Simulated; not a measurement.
Starting structure for a constructed model of the (0001) surface of hcp Mg, a layer of Au in place of the second plane (bottom of the slab: a bare face, its two planes held).

```
CELL_PARAMETERS angstrom
      3.19902     0.00000     0.00000
     -1.59951     2.77043     0.00000
      0.00000     0.00000    29.00000
ATOMIC_POSITIONS crystal
  Mg 0.66667 0.33333 0.27780
  Mg 0.33333 0.66667 0.36709
  Mg 0.66667 0.33333 0.45639
  Mg 0.33333 0.66667 0.54568
  Au 0.66667 0.33333 0.63394
  Mg 0.33333 0.66667 0.72220
```

All values below come from PBE (plane waves to 420 eV, PAW).

Slab: 6 atoms, 12.9 Å thick at the start; k 13x13x1, smearing 0.1 eV, dipole-corrected; 2 atoms held, the rest relaxed; symmetry of the start imposed; no spin, no spin-orbit, no U. Held atoms (counted from 1): 1, 2.

Question: Which atoms move most when this structure relaxes, how far, and what energy is gained?

Answer: the energy falls by 0.42 eV. It is one candidate, not shown to be the stable structure of the face. Moves over a fifth of the largest (Å, atoms counted from 1):

```tsv
atom	Δx	Δy	Δz
Mg6	0.00	0.00	-0.88
Au5	0.00	0.00	-0.44
```

Path of the relaxation:

```json
[
 {"step": "1", "E − E_final (eV)": "0.424", "largest force component (eV/Å)": "0.781"},
 {"step": "2", "E − E_final (eV)": "0.188", "largest force component (eV/Å)": "0.534"},
 {"step": "3", "E − E_final (eV)": "0.060", "largest force component (eV/Å)": "0.302"},
 {"step": "4", "E − E_final (eV)": "0.021", "largest force component (eV/Å)": "0.081"},
 {"step": "5", "E − E_final (eV)": "0.002", "largest force component (eV/Å)": "0.042"},
 {"step": "6", "E − E_final (eV)": "0.000", "largest force component (eV/Å)": "0.012"}
]
```
